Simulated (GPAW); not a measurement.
Input and output of a self-consistent single point for a (001) slab of Pb (cut from a parent of space group no. 194; 4 atoms in the cell) (GPAW).

Method: PBE, GPAW PAW datasets PBE (gpaw-data 1.0.1) (plane waves; GPAW 25.7.0).

The change in words: lattice scaled in the plane by 0.98. Reference geometry:
```
Pb
1.0
    3.52437     0.00000     0.00000
   -1.76218     3.05219     0.00000
    0.00000     0.00000    22.62150
Pb
4
Direct
  0.00000   0.00000   0.69056
  0.00000   0.00000   0.43648
  0.33333   0.66667   0.30944
  0.66667   0.33333   0.56352
```

Reference input (self-consistent single point, DFT PBE, plane waves, GPAW PAW datasets PBE (gpaw-data 1.0.1)): mode = pw; ecut = 550 eV; xc = PBE; kpts = 11 11 1; mesh shift (steps) = 0 0 0; occupations.name = fermi-dirac; occupations.width = 0.136 eV; nbands = -8; convergence.density = 1e-05 e/electron; symmetry.symmorphic = false; symmetry.tolerance = 0.0005; maxiter = 120. This run's input differs from it in these lines:

```diff
@@ -5,4 +5,4 @@
 atoms = Atoms(['Pb', 'Pb', 'Pb', 'Pb'],
-              cell=[[3.524370, 0.000000, 0.000000],
-                    [-1.762185, 3.052194, 0.000000],
+              cell=[[3.453883, 0.000000, 0.000000],
+                    [-1.726941, 2.991150, 0.000000],
                     [0.000000, 0.000000, 22.621500]],
```

Output (repeated stretches shortened):

```
     iter     time        total  log10-change:
                         energy   eigst   dens
iter:   1 --:--:--   -14.898496
iter:   2 --:--:--   -14.923830   -1.26  -1.76
iter:   3 --:--:--   -14.895492   -2.23  -1.78
iter:   4 --:--:--   -14.874137   -2.22  -1.89
iter:   5 --:--:--   -14.888219c  -2.74  -2.27
iter:   6 --:--:--   -14.890408c  -3.38  -2.39
iter:   7 --:--:--   -14.873551c  -3.04  -2.40
iter:   8 --:--:--   -14.872960c  -4.08  -2.80
iter:   9 --:--:--   -14.872140c  -4.55  -2.87
   [... 10 lines left out ...]
iter:  20 --:--:--   -14.871523c  -6.40  -4.04
iter:  21 --:--:--   -14.871528c  -7.04  -4.25
iter:  22 --:--:--   -14.871528c  -7.39  -4.29
iter:  23 --:--:--   -14.871531c  -7.39  -4.36
iter:  24 --:--:--   -14.871527c  -7.58c -4.66
iter:  25 --:--:--   -14.871528c  -7.86c -4.97
iter:  26 --:--:--   -14.871527c  -8.45c -5.11c
Converged after 26 iterations.

Dipole moment: (-0.040962, 0.023649, 0.000899) |e|*Ang

Energy contributions relative to reference atoms: (reference = -2269097.853457)

Kinetic:        +33.556995
Potential:      -33.906243
External:        +0.000000
XC:             -14.500032
Entropy (-ST):   -0.116399
Local:           +0.035953
SIC:             +0.000000
--------------------------
Free energy:    -14.929727
Extrapolated:   -14.871527

Showing only first 2 kpts
 Kpt  Band  Eigenvalues  Occupancy
  0    26      2.95864    0.00827
  0    27      5.09911    0.00000
  0    28      5.58712    0.00000
  0    29      7.00001    0.00000

  1    26      3.06453    0.00380
  1    27      5.20314    0.00000
  1    28      5.71562    0.00000
  1    29      6.67775    0.00000

Fermi level: 2.21278

No gap
No difference between direct/indirect transitions
Energy (eV): -14.871527

Forces in eV/Ang:
  0 Pb    0.00000    0.00000    0.00205
  1 Pb    0.00000    0.00000   -0.32182
  2 Pb    0.00000    0.00000    0.10663
  3 Pb   -0.00000   -0.00000    0.21218

Stress tensor:
    -0.005674     0.000000     0.000000
     0.000000    -0.005674    -0.000000
     0.000000    -0.000000    -0.001172
Stress (GPa, Voigt): [-0.909  -0.909  -0.1878 -0.      0.      0.    ]
```

The run converged in 26 iterations. GPAW prints stress with tension positive. Against the reference run the free energy goes up by 5.0 meV/atom and the largest force hardly changes (0.320 to 0.322 eV/Å).

The starting cell comes from a database of computed structures (which also holds hypothetical and non-ambient phases and stackings), without a prior relaxation at this level. The slab is cut from that crystal, and its faces are unrelaxed. For this run, on top of that: lattice scaled in the plane by 0.98. The two faces of this cut differ, and no dipole correction was used.

Cost on one core of a shared machine: roughly 90 s.
